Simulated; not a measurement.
**Response to strain in Na3Sb**

Base system: Na3Sb (space group P6_3/mmc, No. 194).

```
CELL_PARAMETERS angstrom
      5.31225     0.00000     0.00000
     -2.65612     4.60054     0.00000
      0.00000     0.00000     9.45285
ATOMIC_POSITIONS crystal
  Sb 0.33333 0.66667 0.25000
  Sb 0.66667 0.33333 0.75000
  Na 0.00000 0.00000 0.25000
  Na 0.00000 0.00000 0.75000
  Na 0.33333 0.66667 0.58243
  Na 0.66667 0.33333 0.08243
  Na 0.33333 0.66667 0.91757
  Na 0.66667 0.33333 0.41757
```

Cartesian axes are those of the cell as printed.

Strains are applied to the cell and any free atomic positions relax.

The values are results of plane-wave PAW DFT at the PBEsol level (unnamed code 420 eV), no SOC, not measurements.

Notes on the quantities. energy relative to the base: free energy F; pressure: mean of the normal stresses, compression positive.

```csv
change,energy relative to the base,volume per atom,pressure
base,0 meV/atom,28.88 Å³,0.00 GPa
tensor shear ε_xz = +1.20 %,+0.4 meV/atom,28.87 Å³,0.01 GPa
tensor shear ε_xz = +0.80 %,+0.2 meV/atom,28.88 Å³,0.01 GPa
tensor shear ε_xz = +0.40 %,+0.1 meV/atom,28.88 Å³,0.00 GPa
tensor shear ε_xz = +2.00 %,(withheld),28.87 Å³,0.02 GPa
tensor shear ε_xz = +1.60 %,+0.8 meV/atom,28.87 Å³,0.01 GPa
```

Q: Complete the table.

A: 
- tensor shear ε_xz = +2.00 %, energy relative to the base: +1.2 meV/atom

Whether these cells are dynamically stable was not tested.
